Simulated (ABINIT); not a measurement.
# Short convergence ladders for the (001) slab of SrO (cut from a parent of space group no. 225; 4 atoms in the cell)

```yaml
crystal:
  lattice:
    - [3.63043, 0.00000, 0.00000]
    - [-3.63043, 3.63043, 0.00000]
    - [0.00000, 0.00000, 16.56719]
  atoms:
    - { symbol: O, position: [0.00000, 0.50000, 0.57748] }
    - { symbol: O, position: [0.00000, 0.00000, 0.42252] }
    - { symbol: Sr, position: [0.00000, 0.00000, 0.57748] }
    - { symbol: Sr, position: [0.00000, 0.50000, 0.42252] }
```

Base method: PBEsol, norm-conserving pseudopotentials (PseudoDojo nc-sr-04 PBEsol standard) (plane waves; ABINIT 10.0.3).

Base settings: pseudos = [O.upf, Sr.upf]; ecut = 42 Ha; ixc = -116133; occopt = 3; tsmear = 0.00183747 Ha; ngkpt = 4 4 1; nshiftk = 1; shiftk = 0 0 0; potentials = PseudoDojo nc-sr-04 PBEsol standard; nband = 22.

The count of work is k-points × plane waves × bands × iterations; it is no time. Core times come from one kind of shared machine, to one figure; runs under 30 s give none.

**The vacuum**

The mesh stays at the base's 4 4 1, so the ladder's end is converged at best in this setting alone. One k-point along the normal is too few for the short cells: the differences at 3 and 5 Å mix the slabs' interaction with this sampling error, and don't measure the interaction alone.

Only quantities that move along the ladder and can be compared are tabulated.

| vacuum between outermost atoms (Å) | free energy less the last step's (meV/atom) | largest difference of a force vector from the last step's (eV/Å) | gap on the mesh (eV) | count of work / last | core time / last (rough) |
|---|---|---|---|---|---|
| 3.0 | 169.85 | 0.730 | 2.946 | 0.068 | – |
| 5.0 | 27.08 | 0.104 | 1.940 | 0.12 | 0.2 |
| 10.0 | 0.11 | 0.001 | 2.352 | 0.40 | 0.4 |
| 14.0 | 0.00 | 0.000 | 2.458 | 1.0 | 1 |

Smallest vacuum between outermost atoms (Å) that holds the free energy within 5 meV/atom of the last step, with all finer ones: 10.0, at 0.40 of the last step's count of work and about 0.4 of the last step's time; the step before is off by 27 meV/atom.

Smallest vacuum between outermost atoms (Å) that holds the gap on the mesh within 0.05 eV: not settled: the last two steps still differ by 0.11 eV, over half the tolerance, so the ladder does not show it.

Smallest vacuum between outermost atoms (Å) that holds the forces within 0.005 eV/Å of the last step, with all finer ones: 10.0, at 0.40 of the last step's count of work and about 0.4 of the last step's time; the step before is off by 0.10 eV/Å.

**The k-point mesh**

Only quantities that move along the ladder and can be compared are tabulated.

| ngkpt | free energy less the last step's (meV/atom) | largest difference of a force vector from the last step's (eV/Å) | gap on the mesh (eV) | count of work / last | core time / last (rough) |
|---|---|---|---|---|---|
| 3 3 1 | 6.31 | 0.008 | 2.445 | 0.25 | 0.2 |
| 4 4 1 | 0.90 | 0.001 | 2.458 | 0.49 | 0.3 |
| 5 5 1 | 0.15 | 0.000 | 2.461 | 0.70 | 0.7 |
| 7 7 1 | 0.00 | 0.000 | 2.461 | 1.0 | 1 |

Coarsest ngkpt that holds the forces within 0.005 eV/Å of the last step, with all finer ones: 4 4 1, at about 0.3 of the last step's time; the step before is off by 0.008 eV/Å.

Coarsest ngkpt that holds the free energy within 2 meV/atom of the last step, with all finer ones: 4 4 1, at about 0.3 of the last step's time; the step before is off by 6.3 meV/atom.

On the base run: the starting cell has typed, rounded lattice constants, without a prior relaxation at this level. The slab is cut from that crystal, and its faces are unrelaxed. Its lattice was rescaled by up to half a per cent. Spin polarisation is off, though cut faces can carry moments; a gap of a slab can lie between surface states.
